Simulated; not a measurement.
The reference is C (space group R-3m, No. 166; layered, stacked along the Cartesian z axis).

```
CELL_PARAMETERS angstrom
      1.22756     0.70873     3.34886
     -1.22756     0.70873     3.34886
      0.00000    -1.41746     3.34886
ATOMIC_POSITIONS crystal
  C  0.33335 0.33335 0.33335
  C  0.66665 0.66665 0.66665
```

Computed with r2SCAN+rVV10 (plane waves to 500 eV, PAW, scalar-relativistic without spin-orbit coupling), earlier PAW set.

It is then changed as follows: 0.0524 holes added to each cell, a density of 3.0×10^21 cm⁻³, with a uniform compensating background at fixed cell and a 300 K Fermi–Dirac width.

**Question.** How far inside the valence band does the Fermi level lie, counted from the highest valence level on a Γ-centred 36×36×36 k-mesh?

**Answer.** The Fermi level relative to that level (positive inside the band; to 0.05 eV) comes out as +0.90 eV. Rhombohedral graphite is a semimetal in bulk, and the mesh misses the crossing of its bands: it shows a false gap of 0.24 eV, so its valence edge lies about 0.12 eV below the crossing.

Carriers are added with a uniform compensating background; total energy and stress of such cells depend on the potential's zero and are not compared. Whether these cells are dynamically stable was not tested. The base started in C2/m and relaxed to R-3m at this level.

The program is a first-principles code.
